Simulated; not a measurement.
## Fluorite ZrO2 (high-temperature phase): band gap by level of theory

No measured value is used here.

```csv
level (code),value (eV),cell (Å³/atom)
LDA+SOC,(withheld),10.99
PBE+SOC,3.36 (indirect),10.99
PBE-D4,3.36,10.99
r²SCAN-D4,3.90,10.92
HSE06+SOC,(withheld),10.99
LC-ωPBE,10.58,10.82
r²SCANh,4.79,10.91
Hartree–Fock,13.89,10.99
```

Problem. Complete the blanks.

Solution. 
- LDA+SOC, value (eV): 3.25 (indirect)
- HSE06+SOC, value (eV): 4.98 (indirect)

Computed values are for a static lattice. Spin–orbit coupling is included only where a level's name says +SOC; with heavier elements it mostly lowers gaps and can invert bands.  LDA+SOC, PBE+SOC, PBE-D4, r²SCAN-D4, HSE06+SOC, LC-ωPBE, r²SCANh, Hartree–Fock: symmetry holds this phase in the static calculation, where it need not be a minimum. Values are at a cell published in a first-principles study, except: PBE-D4 at the level's own relaxed cell; r²SCAN-D4 at the level's own relaxed cell; LC-ωPBE at the level's own equilibrium cell; r²SCANh at the level's own relaxed cell. Cutoffs and k meshes differ between the levels. The program's density-functional and Hartree–Fock values are scalar-relativistic unless marked +SOC, with PAW data made under PBE.
